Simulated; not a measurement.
The parent structure is Fe2O3 in the corundum structure (space group R-3c, No. 167; a = 4.772 Å, c = 13.311 Å (hexagonal axes); ferromagnetic, with iron in a low-spin state). Axes: x lies along a and z along c of the hexagonal cell.

Method: DFT with PBE, PAW potentials and a 420 eV plane-wave cutoff, spin-orbit coupling left out.

For the base:

* **Largest site moment**: 0.86 μB
* **Volume per atom**: 8.75 Å³

One thing is altered: biaxial strain +4.37 %, plane normal [001], relaxed out of plane (Cartesian); in-plane vectors clamped, the third vector and the atoms free.

Estimate the effect on the largest site moment, energy relative to the base and volume per atom.

The largest site moment hardly moves (0.86 μB against 0.87 μB); the energy rises by 34 meV/atom; the volume per atom goes up by 0.36 Å³, from 8.75 Å³ to 9.11 Å³.

Whether these cells are dynamically stable was not tested. No Hubbard U is applied and the magnetic state is the run's own (Fe2O3 ferromagnetic); antiferromagnetic orders, which fit in the same primitive cell, were not tried. Real hematite is an antiferromagnetic insulator with high-spin iron, a much larger site moment and a larger volume, so these values describe a metallic low-spin state and not the real material.
